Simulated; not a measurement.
TaCr (model structure, Fm-3m, No. 225, 2 atoms in the cell) was calculated with r²SCAN (plane waves, PAW).

Settings: plane-wave cutoff 560 eV, 20×20×20 k mesh, Fermi–Dirac smearing 0.05 eV, spin-polarised (the run ended with about 2.2 μB on Cr and a small opposite moment, −0.4 μB, on Ta), scalar-relativistic PAW data made under PBE.

Cell (relaxed at this level):

```cif
data_CrTa
_chemical_formula_sum 'Cr1 Ta1'
_space_group_name_H-M_alt 'P 1'
_space_group_IT_number 1
_cell_length_a 3.62793
_cell_length_b 3.62793
_cell_length_c 3.62793
_cell_angle_alpha 60.000
_cell_angle_beta 60.000
_cell_angle_gamma 60.000
loop_
_space_group_symop_operation_xyz
  'x, y, z'
loop_
_atom_site_label
_atom_site_type_symbol
_atom_site_fract_x
_atom_site_fract_y
_atom_site_fract_z
_atom_site_occupancy
Cr1 Cr 0.00000 0.00000 0.00000 1
Ta1 Ta 0.50000 0.50000 0.50000 1
```
Starting moments (μB, in the order of the record's atoms Cr Ta): 4.0 0.0.

### Question
What does this level give for the bulk modulus?

### Answer

- bulk modulus = 120 GPa

The run finds no gap.

Note: the magnetic order was assumed, not searched for or taken from measurement; the bulk modulus is −V dP/dV from two relaxed cells at ±2 % in volume; the relaxation could raise the start's symmetry but not lower it, so the cell can be a saddle point.

Spin–orbit coupling is not included.

Computed values are for the static lattice.

It cost about 6 core-minutes (a rough figure) of CPU time.

A model structure was made by putting elements into a prototype or built by hand; it is no filed structure, need not be a known phase, and can be a saddle point held by its symmetry.
